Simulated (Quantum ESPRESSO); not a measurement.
# Input and output of a self-consistent single point for TiSi2 (C2, 6 atoms in the cell) (Quantum ESPRESSO)

Computed with PBE, GBRV 1.5 ultrasoft (PBE) pseudopotentials (plane waves; Quantum ESPRESSO).

Input as run:

```fortran
&CONTROL
 calculation = 'scf'
 prefix = 'scf'
 outdir = './out'
 pseudo_dir = './'
 tprnfor = .true.
 tstress = .true.
/
&SYSTEM
 ibrav = 0
 nat = 6
 ntyp = 2
 ecutwfc = 50
 ecutrho = 400
 occupations = 'smearing'
 smearing = 'gaussian'
 degauss = 0.0073499
/
&ELECTRONS
 conv_thr = 1.0d-9
 mixing_beta = 0.3
/
ATOMIC_SPECIES
Ti    47.8670  ti_pbe_v1.4.uspp.F.UPF
Si    28.0850  si_pbe_v1.uspp.F.UPF
ATOMIC_POSITIONS {crystal}
Ti    0.50584700    0.50584700    0.49415300
Ti    0.75000000    0.75000000    0.75000000
Si    0.83743000    0.16257000    0.83743000
Si    0.16257000    0.83743000    0.16257000
Si    0.41257000    0.08743000    0.41257000
Si    0.08743000    0.41257000    0.08743000
K_POINTS {automatic}
4 4 4  0 0 0
CELL_PARAMETERS {angstrom}
   0.00000000     4.12986800     4.27568900
   2.39667900     0.00000000     4.27568900
   2.39667900     4.12986800     0.00000000
```

The program printed (abridged):

```
     Message from routine setup:
     using ibrav=0 with symmetry is DISCOURAGED, use correct ibrav instead
     G-vector sticks info
     --------------------
     sticks:   dense  smooth     PW     G-vecs:    dense   smooth      PW
     Sum        2573    1289    389                77147    27291    4569

     bravais-lattice index     =            0
     lattice parameter (alat)  =      11.2335  a.u.
     unit-cell volume          =     571.1876 (a.u.)^3
     number of atoms/cell      =            6
     number of atomic types    =            2
     number of electrons       =        40.00
     number of Kohn-Sham states=           24
     kinetic-energy cutoff     =      50.0000  Ry
     charge density cutoff     =     400.0000  Ry
     scf convergence threshold =      1.0E-09
     mixing beta               =       0.3000
     number of iterations used =            8  plain     mixing
     Exchange-correlation= SLA  PW   PBE  PBE
                           (   1   4   3   4   0   0   0)

     crystal axes: (cart. coord. in units of alat)
               a(1) = (   0.000000   0.694735   0.719266 )
               a(2) = (   0.403174   0.000000   0.719266 )
               a(3) = (   0.403174   0.694735   0.000000 )

     reciprocal axes: (cart. coord. in units 2 pi/alat)
               b(1) = ( -1.240158  0.719699  0.695154 )
               b(2) = (  1.240158 -0.719699  0.695154 )
               b(3) = (  1.240158  0.719699 -0.695154 )

     ./ti_pbe_v1.4.uspp.F.UPF
     Pseudo is Ultrasoft + core correction, Zval = 12.0
     Using radial grid of  851 points,  6 beta functions with:
     Q(r) pseudized with  6 coefficients,  rinner =    1.000   1.000   1.000
                                                       1.000   1.000

     ./si_pbe_v1.uspp.F.UPF
     Pseudo is Ultrasoft + core correction, Zval =  4.0
     Using radial grid of  899 points,  6 beta functions with:
     Q(r) pseudized with  8 coefficients,  rinner =    0.900   0.900   0.900
                                                       0.900   0.900

     atomic species   valence    mass     pseudopotential
     Ti               12.00    47.86700     Ti( 1.00)
     Si                4.00    28.08500     Si( 1.00)

      2 Sym. Ops. (no inversion) found

   Cartesian axes

     site n.     atom                  positions (alat units)
         1        Ti     tau(   1) = (   0.4031745   0.6947352   0.7276767  )
         2        Ti     tau(   2) = (   0.6047617   1.0421029   1.0788983  )
         3        Si     tau(   3) = (   0.4031745   1.1635843   0.7192656  )
         4        Si     tau(   4) = (   0.4031745   0.2258862   0.7192656  )
         5        Si     tau(   5) = (   0.2015872   0.5732538   0.3596328  )
         6        Si     tau(   6) = (   0.2015872   0.1214814   0.3596328  )

     number of k points=    24  Gaussian smearing, width (Ry)=  0.0073
                       cart. coord. in units 2pi/alat
        k(    1) = (   0.0000000   0.0000000   0.0000000), wk =   0.0312500
        k(    2) = (   0.3100395   0.1799247  -0.1737884), wk =   0.1250000
        k(    3) = (  -0.6200789  -0.3598493   0.3475768), wk =   0.0625000
   [... 21 lines left out ...]

     Dense  grid:    77147 G-vectors     FFT dimensions: (  72,  60,  60)

     Smooth grid:    27291 G-vectors     FFT dimensions: (  54,  45,  45)

     Initial potential from superposition of free atoms

     starting charge      37.9972, renormalised to      40.0000

     negative rho (up, down):  2.427E-03 0.000E+00

     Self-consistent Calculation

     iteration #  1     ecut=    50.00 Ry     beta= 0.30
     Davidson diagonalization with overlap
     ethr =  1.00E-02,  avg # of iterations =  3.0

     Threshold (ethr) on eigenvalues was too large:
     Diagonalizing with lowered threshold

     Davidson diagonalization with overlap
     ethr =  5.87E-04,  avg # of iterations =  2.9

     negative rho (up, down):  2.346E-03 0.000E+00

     total energy              =    -277.12732927 Ry
     estimated scf accuracy    <       0.27783305 Ry

     iteration #  2     ecut=    50.00 Ry     beta= 0.30
     Davidson diagonalization with overlap
     ethr =  6.95E-04,  avg # of iterations =  2.3

     negative rho (up, down):  1.988E-03 0.000E+00

     total energy              =    -277.13217570 Ry
     estimated scf accuracy    <       0.05932538 Ry

     iteration #  3     ecut=    50.00 Ry     beta= 0.30
     Davidson diagonalization with overlap
     ethr =  1.48E-04,  avg # of iterations =  3.7

     negative rho (up, down):  1.568E-03 0.000E+00

     total energy              =    -277.13305968 Ry
     estimated scf accuracy    <       0.01486781 Ry

   [... 9 blocks of this kind left out ...]

     iteration # 13     ecut=    50.00 Ry     beta= 0.30
     Davidson diagonalization with overlap
     ethr =  7.27E-10,  avg # of iterations =  3.1

     negative rho (up, down):  1.331E-03 0.000E+00

     total energy              =    -277.13703993 Ry
     estimated scf accuracy    <          3.2E-09 Ry

     iteration # 14     ecut=    50.00 Ry     beta= 0.30
     Davidson diagonalization with overlap
     ethr =  7.91E-12,  avg # of iterations =  7.2

     negative rho (up, down):  1.331E-03 0.000E+00

     End of self-consistent calculation

          k = 0.0000 0.0000 0.0000 (  3429 PWs)   bands (ev):

   -43.7664 -43.7386 -20.1451 -20.1284 -20.0646 -20.0531 -20.0227 -20.0147
    -0.0624   5.8071   6.7224   7.1087   7.4712   8.7481   8.7562   9.9997
    10.2343  10.4077  10.7110  11.1513  11.5845  14.5701  15.5865  15.7644

          k = 0.3100 0.1799-0.1738 (  3413 PWs)   bands (ev):

   -43.7632 -43.7417 -20.1456 -20.1252 -20.0774 -20.0504 -20.0235 -20.0140
     0.5734   4.9254   5.2163   6.8899   7.7136   8.4816   9.4463   9.7775
    10.7143  10.9694  11.3235  11.5656  12.1287  13.9458  15.1131  15.1571

   [... 22 blocks of this kind left out ...]

     the Fermi energy is    12.5732 ev

!    total energy              =    -277.13703994 Ry
     estimated scf accuracy    <          9.6E-10 Ry
     smearing contrib. (-TS)   =      -0.00060232 Ry
     internal energy E=F+TS    =    -277.13643762 Ry

     The total energy is F=E-TS. E is the sum of the following terms:
     one-electron contribution =     -92.02775149 Ry
     hartree contribution      =      64.56984688 Ry
     xc contribution           =     -53.86765961 Ry
     ewald contribution        =    -195.81087340 Ry

     convergence has been achieved in  14 iterations

     negative rho (up, down):  1.331E-03 0.000E+00

     Forces acting on atoms (cartesian axes, Ry/au):

     atom    1 type  1   force =     0.00000000    0.00000000   -0.02667708
     atom    2 type  1   force =     0.00000000    0.00000000    0.00128889
     atom    3 type  2   force =     0.00004856   -0.00350659    0.00196063
     atom    4 type  2   force =    -0.00004856    0.00350659    0.00196063
     atom    5 type  2   force =     0.00609597    0.00324294    0.01073347
     atom    6 type  2   force =    -0.00609597   -0.00324294    0.01073347

     Total force =     0.032732     Total SCF correction =     0.000011

     negative rho (up, down):  1.331E-03 0.000E+00
          total   stress  (Ry/bohr**3)                   (kbar)     P=        6.30
   0.00006732  -0.00002228   0.00000000            9.90       -3.28        0.00
  -0.00002228   0.00007243   0.00000000           -3.28       10.65        0.00
  -0.00000000  -0.00000000  -0.00001124           -0.00       -0.00       -1.65

   JOB DONE.
```

The run converged in 14 iterations.

The starting cell comes from a database of computed structures (which also holds hypothetical and non-ambient phases and stackings), without a prior relaxation at this level. Its lattice was rescaled by up to half a per cent. One atom was moved a little off its site on purpose. Spin polarisation is off.

Cost on one core of a shared machine: roughly 2 min.
